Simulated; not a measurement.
Base system: CaMg2Bi2 (space group P-3m1, No. 164).

```
CaMg2Bi2
1.0
    4.73465     0.00000     0.00000
   -2.36733     4.10033     0.00000
    0.00000     0.00000     7.59767
Ca Mg Bi
1 2 2
Direct
  0.00000   0.00000   0.00000
  0.66667   0.33333   0.37108
  0.33333   0.66667   0.62892
  0.33333   0.66667   0.23711
  0.66667   0.33333   0.76289
```

Levels (PAW): PBEsol (420 eV, no spin-orbit coupling); PBEsol+SOC (420 eV, noncollinear with spin-orbit coupling).

The geometry is relaxed with PBEsol.

```
Quantity          Result
---------------  -------
PBEsol band gap  0.52 eV
PBEsol pressure  0.0 GPa
```

Predict the band gap and pressure from PBEsol+SOC.

The band gap goes from 0.52 eV to zero; the pressure stays 0.0 GPa.

Single points use the geometry relaxed with PBEsol. Differences between runs with and without spin-orbit coupling are approximate. With Bi present, leaving out spin-orbit coupling can change the band edges. Stability against distortions was not tested. Gaps under 0.05 eV, about the width of the smearing, are given as zero.
